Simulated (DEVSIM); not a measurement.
Structure: TiN/Al2O3/n-Ge capacitor, at 400 K.

```csv
layer (left to right),material,thickness (nm),Nd (cm⁻³)
1,Al2O3,9.20,-
2,Ge,5200,1.3e16
```

Metal gate on the left, work function 4.7 eV. Fixed charge at the semiconductor interface 0 cm⁻² (in units of +e); no interface traps.

Constants are typed, rounded textbook-type inputs, not results; the design itself was drawn at random and stands for no fabricated device. Values at 300 K; Nc and Nv go as T^1.5, mobilities as T to minus their exponent, the gap by Varshni's rule with the affinity fixed.

```csv
parameter,Al2O3,Ge
gap (eV),6.8,0.664
affinity (eV),1.35,4
permittivity,9,16
Nc (cm⁻³),-,1.04e19
Nv (cm⁻³),-,6e18
Varshni α (eV/K),-,0.000477
Varshni β (K),-,235
```

DEVSIM, 1D Poisson equation in equilibrium, Boltzmann statistics, complete ionisation; no quantum confinement or tunnelling. Metal contacts follow the ideal Schottky-Mott rule: no Fermi-level pinning, no interface dipoles.

Task: Tabulate band edges, carrier densities and field at 1.25 V on the gate.

Result: Energies count from the Fermi level of the right contact; mesh points crowd at the junctions.

```json
[
 {"x (μm)": "0.000", "Ec (eV)": "2.100", "Ev (eV)": "-4.700", "n (cm⁻³)": "< 1e2", "p (cm⁻³)": "< 1e2", "field (V/cm)": "600000"},
 {"x (μm)": "0.001375", "Ec (eV)": "2.183", "Ev (eV)": "-4.617", "n (cm⁻³)": "< 1e2", "p (cm⁻³)": "< 1e2", "field (V/cm)": "600000"},
 {"x (μm)": "0.003817", "Ec (eV)": "2.330", "Ev (eV)": "-4.470", "n (cm⁻³)": "< 1e2", "p (cm⁻³)": "< 1e2", "field (V/cm)": "600000"},
 {"x (μm)": "0.006945", "Ec (eV)": "2.518", "Ev (eV)": "-4.282", "n (cm⁻³)": "< 1e2", "p (cm⁻³)": "< 1e2", "field (V/cm)": "600000"},
 {"x (μm)": "0.009103", "Ec (eV)": "2.647", "Ev (eV)": "-4.153", "n (cm⁻³)": "< 1e2", "p (cm⁻³)": "< 1e2", "field (V/cm)": "600000"},
 {"x (μm)": "0.01040", "Ec (eV)": "0.035", "Ev (eV)": "-0.589", "n (cm⁻³)": "5.8e18", "p (cm⁻³)": "3.5e11", "field (V/cm)": "210000"},
 {"x (μm)": "0.01355", "Ec (eV)": "0.081", "Ev (eV)": "-0.543", "n (cm⁻³)": "1.5e18", "p (cm⁻³)": "1.3e12", "field (V/cm)": "110000"},
 {"x (μm)": "0.02491", "Ec (eV)": "0.149", "Ev (eV)": "-0.475", "n (cm⁻³)": "2.1e17", "p (cm⁻³)": "9.5e12", "field (V/cm)": "36000"},
 {"x (μm)": "0.04610", "Ec (eV)": "0.195", "Ev (eV)": "-0.429", "n (cm⁻³)": "5.6e16", "p (cm⁻³)": "3.6e13", "field (V/cm)": "14000"},
 {"x (μm)": "0.09683", "Ec (eV)": "0.230", "Ev (eV)": "-0.394", "n (cm⁻³)": "2.0e16", "p (cm⁻³)": "1.0e14", "field (V/cm)": "3300"},
 {"x (μm)": "0.2083", "Ec (eV)": "0.244", "Ev (eV)": "-0.381", "n (cm⁻³)": "1.4e16", "p (cm⁻³)": "1.5e14", "field (V/cm)": "280"},
 {"x (μm)": "0.6207", "Ec (eV)": "0.245", "Ev (eV)": "-0.379", "n (cm⁻³)": "1.3e16", "p (cm⁻³)": "1.5e14", "field (V/cm)": "≈ 0"},
 {"x (μm)": "1.437", "Ec (eV)": "0.245", "Ev (eV)": "-0.379", "n (cm⁻³)": "1.3e16", "p (cm⁻³)": "1.5e14", "field (V/cm)": "≈ 0"},
 {"x (μm)": "3.159", "Ec (eV)": "0.245", "Ev (eV)": "-0.379", "n (cm⁻³)": "1.3e16", "p (cm⁻³)": "1.5e14", "field (V/cm)": "≈ 0"},
 {"x (μm)": "4.517", "Ec (eV)": "0.245", "Ev (eV)": "-0.379", "n (cm⁻³)": "1.3e16", "p (cm⁻³)": "1.5e14", "field (V/cm)": "≈ 0"},
 {"x (μm)": "4.913", "Ec (eV)": "0.245", "Ev (eV)": "-0.379", "n (cm⁻³)": "1.3e16", "p (cm⁻³)": "1.5e14", "field (V/cm)": "≈ 0"},
 {"x (μm)": "5.083", "Ec (eV)": "0.245", "Ev (eV)": "-0.379", "n (cm⁻³)": "1.3e16", "p (cm⁻³)": "1.5e14", "field (V/cm)": "≈ 0"},
 {"x (μm)": "5.154", "Ec (eV)": "0.245", "Ev (eV)": "-0.379", "n (cm⁻³)": "1.3e16", "p (cm⁻³)": "1.5e14", "field (V/cm)": "≈ 0"},
 {"x (μm)": "5.192", "Ec (eV)": "0.245", "Ev (eV)": "-0.379", "n (cm⁻³)": "1.3e16", "p (cm⁻³)": "1.5e14", "field (V/cm)": "≈ 0"},
 {"x (μm)": "5.202", "Ec (eV)": "0.245", "Ev (eV)": "-0.379", "n (cm⁻³)": "1.3e16", "p (cm⁻³)": "1.5e14", "field (V/cm)": "≈ 0"},
 {"x (μm)": "5.207", "Ec (eV)": "0.245", "Ev (eV)": "-0.379", "n (cm⁻³)": "1.3e16", "p (cm⁻³)": "1.5e14", "field (V/cm)": "≈ 0"},
 {"x (μm)": "5.209", "Ec (eV)": "0.245", "Ev (eV)": "-0.379", "n (cm⁻³)": "1.3e16", "p (cm⁻³)": "1.5e14", "field (V/cm)": "≈ 0"}
]
```
